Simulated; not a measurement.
Consider AlRu in the CsCl type structure (space group Pm-3m, No. 221; a = 2.9825 Å).

Structures relaxed with r2SCAN (PAW, scalar-relativistic without spin-orbit coupling).

Base:

Simulated powder pattern, Cu Kα1, λ = 1.54056 Å (kinematic, ideal powder, no thermal factors, no anomalous dispersion; the 10 strongest lines at most, above 2 %, up to 2θ = 90°):

| 2θ (°) | I/Imax (%) | hkl |
|---|---|---|
| 29.93 | 47 | (100) |
| 42.84 | 100 | (110) |
| 53.14 | 12 | (111) |
| 62.20 | 16 | (200) |
| 70.55 | 15 | (210) |
| 78.49 | 32 | (211) |

After one change:

Simulated powder pattern, Cu Kα1, λ = 1.54056 Å (kinematic, ideal powder, no thermal factors, no anomalous dispersion; the 10 strongest lines at most, above 2 %, up to 2θ = 90°):

| 2θ (°) | I/Imax (%) |
|---|---|
| 29.97 | 47 |
| 42.89 | 100 |
| 53.20 | 12 |
| 62.27 | 16 |
| 70.63 | 15 |
| 78.59 | 32 |

### Question
Name the change that was made.
A. pressure 0.7 GPa
B. pressure 3 GPa
C. pressure 5 GPa
D. pressure −1 GPa

### Answer
A, pressure 0.7 GPa. Its volume per atom is 13.22 Å³ against 13.27 Å³, and its space group is Pm-3m (No. 221).

Load acts through the strain it causes; cell and atoms are relaxed under it. Whether these cells are dynamically stable was not tested. Competing high-pressure phases were not computed. All final runs are without spin polarisation.
